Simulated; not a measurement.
A run: K2S with a change (biaxial strain −0.50 %, plane normal [001], relaxed out of plane); PBE (PAW, no spin-orbit coupling).

Input:

Input:
```yaml
crystal:
  lattice:
    - [5.2500180231, 0, 0]
    - [0, 5.2500180231, 0]
    - [2.6250090116, -2.6250090116, 3.7403056823]
  atoms:
    - { symbol: K, position: [0.75, 0.75, 0.5] }
    - { symbol: K, position: [0.25, 0.25, 0.5] }
    - { symbol: S, position: [0, 0, 0] }
basis: { ecutwfc: 420, ecutrho_ratio: 4, xc_grid: 2, fft_grid_basis: typed }
kpoints: { mp_grid: { grid: [8, 8, 8] } }
hamiltonian:
  xc: pbe
  dispersion: none
  pseudopotentials: { kind: paw }
scf: { occupations: { method: fermi_dirac, width: 0.05 } }
relax: { f_tol: 0.005, max_steps: 50, cell: { stress_tol: 0.01, fix: [a, b, gamma] } }
output: { forces: true, stress: true }
checkpoint: { write: state.ck, write_every: 1000 }
```

Output (explanatory and most iteration lines left out):

```
Relaxation: its limit of steps is 50 (relax.max_steps)
Pseudopotential: K, paw, valence charge 9
Pseudopotential: S, paw, valence charge 6
Crystal: 3 atoms, lattice volume = 103.093 Å³
Basis set: ecut = 420 eV, 2021 PW (Γ), exchange–correlation on 72×72×72 points (8 copies of the dense FFT grid, shifted against one another)
Bands: 16, of which v1, the nominal top of the filled ones, is band 12 counted from 1 (11 counted from 0)
Symmetry: 16 space group operations
Space group: I4/mmm (ITA 139), of the structure as read, at distance tolerance 4.7e-5 Å
k-points: 59 of 512
Functional: x = pbe(κ = 0.804, μ = 0.2195149727645171), c = pbe(β = 0.06672455060314922)
SCF iter   1: F=—  HF=-3980.860015 eV  |F-HF|=—  |Δ(HF+E_count)|=         —  Δρ=5.53e-4  dr2=6.94e-4  ethr=1.77e-3  ⟨swp⟩=5.9  Hψ=5272  notcnv=0
SCF iter   2: F=—  HF=-3980.858898 eV  |F-HF|=—  |Δ(HF+E_count)|=   1.12e-3  Δρ=4.50e-4  dr2=3.55e-4  ethr=2.89e-6  ⟨swp⟩=2.2  Hψ=2132  notcnv=0
SCF 1 converged in 6 iterations: F = -3980.858812 eV  dr2 = 5.64e-9
relax step   1: F+E_penalty+E_count = -3980.85881242 eV  Δ(F+E_penalty+E_count) = +0.000e0 eV  max|allowed force component| = 1.388e-17 eV/Å  Δτ_max = 0.0000 Å  P = +0.146 GPa  Ω = 103.093 Å³  fix = [a, b, gamma]  reactions: a +0.206, b +0.206 GPa  (6 SCF iters, dr2 threshold 1.00e-7 eV, accepted)
[... steps on the carried basis left out ...]
relax step   3: F+E_penalty+E_count = -3980.85881825 eV  Δ(F+E_penalty+E_count) = -1.486e-6 eV  max|allowed force component| = 5.725e-17 eV/Å  Δτ_max = 0.0000 Å  P = +0.132 GPa  Ω = 103.170 Å³  energy of the carried Pulay correction = -6.125e-7 eV  fix = [a, b, gamma]  reactions: a +0.198, b +0.198 GPa  (4 SCF iters, dr2 threshold 4.87e-10 eV, accepted)
Crystal: 3 atoms, lattice volume = 103.170 Å³
SCF iter   1: F=—  HF=-3980.858850 eV  |F-HF|=—  |Δ(HF+E_count)|=         —  Δρ=9.58e-7  dr2=6.80e-10  ethr=1.80e-7  ⟨swp⟩=3.6  Hψ=7931  notcnv=0
SCF iter   2: F=—  HF=-3980.858819 eV  |F-HF|=—  |Δ(HF+E_count)|=   3.14e-5  Δρ=4.91e-7  dr2=2.25e-10  ethr=2.83e-12  ⟨swp⟩=3.1  Hψ=2368  notcnv=0
SCF 4 converged in 5 iterations: F = -3980.858819 eV  dr2 = 4.80e-13
SCF converged after 5 iterations
Free energy (F): -3980.858819 eV
Internal energy: -3980.858819 eV  (E = F + TS)
E sigma→0 (E₀):  -3980.858819 eV
Fermi energy:    3.821670 eV
--- Forces (eV/Å), atoms counted from 1 ---
  atom   1  K      0.00000000     0.00000000    -0.00000000
  atom   2  K     -0.00000000     0.00000000     0.00000000
  atom   3  S     -0.00000000    -0.00000000     0.00000000
--- Stress (GPa, compression-positive) ---
        0.197905       0.000000      -0.000000
        0.000000       0.197905       0.000000
       -0.000000       0.000000       0.000105
  P = ⅓ Tr σ = 0.1320 GPa (1.320 kbar)
--- Relaxed structure (3 steps of the walk, 3 accepted, 1 SCFs on fresh bases) ---
  cell:  # Å, volume = 103.1705 Å³
    - [5.2500180231, 1.1727870044084073e-22, -3.5090866201839424e-11]
    - [1.172786999397944e-22, 5.2500180231, 3.509086612687686e-11]
    - [2.6250090115750186, -2.6250090115750186, 3.7431209975468773]
  atoms:
    - { symbol: K, position: [0.75, 0.75, 0.5000000000000001] }
    - { symbol: K, position: [0.25, 0.25000000000000006, 0.5000000000000001] }
    - { symbol: S, position: [5.197630190635301e-35, 1.8726197955924317e-36, -5.36367130296348e-36] }
```

No phonon test of stability was made. The cell was made from K$_{2}$S in the anti-fluorite structure (space group Fm-3m, No. 225) by this change: biaxial strain −0.50 %, plane normal [001], relaxed out of plane.
